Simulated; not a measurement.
Cell and atoms of amorphous Si₂₄O₄₈La:

```
LaO48Si24
1.0
   10.37921     0.30845     0.04812
    0.30845    10.43031     0.46998
    0.04812     0.46998    10.27918
Si O La
24 48 1
Direct
  0.12304   0.25636   0.57278
  0.07306   0.65275   0.79330
  0.14628   0.97078   0.56683
  0.78637   0.21123   0.87593
  0.58775   0.19093   0.33166
  0.77761   0.57542   0.24112
  0.96219   0.77279   0.49860
  0.39533   0.48345   0.96442
  0.80343   0.65374   0.68828
  0.50930   0.72300   0.25448
  0.11455   0.88026   0.96421
  0.51515   0.99711   0.16300
  0.33946   0.35054   0.37203
  0.52187   0.67545   0.74315
  0.65821   0.37530   0.09214
  0.22536   0.40735   0.77001
  0.36305   0.92303   0.38034
  0.44188   0.46898   0.58964
  0.00345   0.76175   0.21216
  0.00057   0.13553   0.94445
  0.26178   0.57854   0.18450
  0.58758   0.19852   0.64449
  0.42183   0.96252   0.64642
  0.91938   0.49475   0.50298
  0.50536   0.42152   0.06465
  0.24757   0.27264   0.47662
  0.11613   0.74023   0.90531
  0.33595   0.36638   0.88440
  0.81775   0.76811   0.56631
  0.47261   0.82681   0.72199
  0.40278   0.63712   0.19510
  0.44905   0.98128   0.49199
  0.70329   0.31755   0.95654
  0.93160   0.25059   0.82708
  0.00877   0.36359   0.53503
  0.04307   0.85973   0.59196
  0.01291   0.61868   0.49938
  0.24872   0.43966   0.27006
  0.49781   0.08245   0.02681
  0.10938   0.49568   0.82541
  0.67388   0.67197   0.77388
  0.07302   0.11327   0.56191
  0.88012   0.67881   0.18537
  0.60947   0.05117   0.27256
  0.29482   0.48496   0.64744
  0.62586   0.18691   0.48929
  0.64138   0.63802   0.29637
  0.48216   0.08908   0.70231
  0.26441   0.97215   0.67530
  0.02153   0.87234   0.09498
  0.37098   0.99996   0.23765
  0.81424   0.51582   0.62096
  0.70507   0.17788   0.74704
  0.13911   0.67095   0.22276
  0.84260   0.09485   0.98254
  0.74526   0.49579   0.11745
  0.26122   0.91073   0.99574
  0.44668   0.59738   0.86161
  0.91546   0.66321   0.79396
  0.84629   0.48724   0.36489
  0.43195   0.45001   0.43640
  0.18254   0.26971   0.72158
  0.43565   0.24239   0.31310
  0.42932   0.77775   0.37854
  0.66975   0.28769   0.23281
  0.05480   0.00127   0.86398
  0.55394   0.84300   0.15356
  0.26644   0.53992   0.03487
  0.97118   0.83108   0.34748
  0.21441   0.93593   0.42950
  0.50823   0.60181   0.61086
  0.51696   0.34032   0.66150
  0.30824   0.10378   0.92217
```

Methods: PBE, scalar-relativistic without spin-orbit coupling; r2SCAN, scalar-relativistic without spin-orbit coupling; HSE06, scalar-relativistic without spin-orbit coupling. Neutral PBE cell, which sets geometry, pressure and energy: sampling: a 2×2×2 Γ-centred mesh; Fermi-Dirac width 0.02 eV; collinear spin, started from a total moment of 1 μB. The usual formal charges leave 3 electrons over, so the level spacing at the Fermi energy parts defect or band states and needn't be the band gap. In the spin-polarised cell the level spacing at the Fermi energy can part levels of unlike spin. Exact exchange is cut at the faces of this 10 Å cell, which leaves hybrid gaps a finite-size error.

The cell was made by melting and quenching with the CHGNet potential and then relaxed with DFT. O atoms were pushed apart during the dynamics, to hinder bonds among them. The hot cell started wider than the set density and was brought back towards it in steps. It is the lowest in DFT energy of 2 quenches. It is a model cell: composition and starting density were chosen by hand, and all elements were melted together. No dispersion term was used. Cooling ran many orders faster than in experiment, which tends to leave more defects and strain. Values belong to this one cell and scatter from quench to quench. The volume was held where the preparation left it and the shape relaxed.

Question: Give the pressure, the energy against reference phases and the spacing of the highest filled and lowest empty levels.

Answer: 
| Quantity | Result |
|---|---|
| Pressure on a 2×2×2 Γ-centred mesh | 0.99 GPa |
| Largest force and stress component on that mesh (the relaxation ran on the zone centre alone) | 0.08 eV/Å and 1.0 GPa |
| Energy relative to alpha cristobalite + hexagonal La2O3 + silicon (lowest mix at this level among the phases computed, not always the ambient ones) | 0.139 eV/atom |
| Level spacing at the Fermi energy on a 2×2×2 Γ-centred mesh (PBE) | 1.68 eV |
| Level spacing at the Fermi energy at the zone centre (PBE) | 1.69 eV |
| Level spacing at the Fermi energy at the zone centre (r2SCAN) | 2.37 eV |
| Level spacing at the Fermi energy at the zone centre (HSE06) | 2.96 eV |
| Distance between the nearest levels spread over more than a fifth of the atoms or a third of the atoms of their main element (six at least) (PBE, zone centre) | 5.74 eV |
| Net moment | 1.00 μB |

Question: At PBE and the zone centre, how localised are the states just below and above the Fermi level (participation number: the atoms over which a state spreads)?

Answer: The highest filled state is spread over 5.2 atoms' worth, largest on Si2, with weights by element (charge in smoothed Voronoi cells) Si 0.57, O 0.40, La 0.03. The lowest empty state is spread over 4.5 atoms' worth, largest on Si2, with weights by element (charge in smoothed Voronoi cells) Si 0.51, O 0.48, La 0.00.

At PBE the levels at both edges of the gap are localised (band-tail or defect states), and the nearest spread-out levels lie 5.7 eV apart at the zone centre.

Neighbours within Si-Si 2.60 Å, Si-O 1.92 Å, Si-La 3.20 Å, O-O 1.58 Å, O-La 3.00 Å, La-La 3.96 Å count as bonded. Two cations that share two anions don't count as bonded, nor two that share one unless they lie closer than Si-Si 2.38 Å, Si-La 3.11 Å, La-La 3.85 Å.

Added carriers, by PBE, scalar-relativistic without spin-orbit coupling run with an electronic-structure code on the zone centre alone. Charged cells keep the cell fixed and stand in a uniform background, with no image correction, at a width of 0.01 eV; where the count is odd the moment is locked at 1 μB, unless the neutral cell bore moments. Each starts from the undistorted neutral geometry alone. PBE's self-interaction favours spread-out carriers, so it can miss traps that a hybrid finds.

Question: What happens at PBE when the cell takes an extra electron and the atoms relax?

Answer: Relaxation lowers the charged cell by 0.73 eV. The largest moves are O36 0.31 Å, Si2 0.30 Å, O27 0.24 Å, O59 0.18 Å. No bond crosses its cut-off with a change of over 0.15 Å (metal-metal contacts aside). Made neutral again at that geometry, the cell lies +0.93 eV from the neutral start.

Question: What happens at PBE when the cell takes a hole and the atoms relax?

Answer: Relaxation lowers the charged cell by 1.04 eV. The largest moves are Si2 0.47 Å, O36 0.21 Å, O40 0.19 Å, O27 0.19 Å. No bond crosses its cut-off with a change of over 0.15 Å (metal-metal contacts aside). Made neutral again at that geometry, the cell lies +1.50 eV from the neutral start.

A PBE run started with 1 μB on atoms that lack a bond or may hold spare charge kept moments, at no lower energy.
